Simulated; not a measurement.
**Competing hops of interstitial Na in rutile SnO2, charge state +1**

Defect: interstitial Na in rutile SnO2, charge state +1. Calculation: PBE, PAW (plane waves to 420 eV).

Cell of 72 host sites held at the relaxed PBE lattice; one k-point at (0.250, 0.250, 0.250); Fermi-Dirac width 0.01 eV, spin-restricted; finite-size errors left in. Energies are static. The charge state is imposed; whether it is stable for some Fermi level was not computed. Sites that were not tried may lie lower.

Barriers: single points on a 2×2×2 k-point mesh shifted by half a step at the bands' geometries.

```csv
Route,Start site over the lowest site run (eV),Hop (Å),Forward barrier (eV),Backward barrier (eV),Neighbours at the start,Neighbours at the saddle,Saddle order,"Forward, on the band's own sampling (eV)"
"a jump of Na along the open channel (c axis), the host relaxing around it",0.00,1.61,0.22,0.22,"2 O at 2.05, 4 O at 2.28; 2 Sn at 2.65 Å",4 O at 2.08 Å,"not checked, on a symmetry element",0.22
"a direct jump of Na across to a neighbouring channel, normal to c",0.00,3.41,2.73,2.73,"2 O at 2.05, 4 O at 2.28; 2 Sn at 2.65 Å","2 O at 1.97, 2 O at 2.35, 2 O at 2.43; Sn at 2.55 Å","not checked, on a symmetry element",2.73
```

Paths come from nudged elastic bands with a climbing image. Of the routes that converged and passed our checks, the lowest saddle point lies 0.22 eV above the lowest of the sites run (the jump of Na along the channel); other sites, such as split forms, and other routes may lie lower. A band can be held on a symmetry element, so unchecked saddle points there may be too high.

The whole set of runs took around 2.4 core-hours (rough).
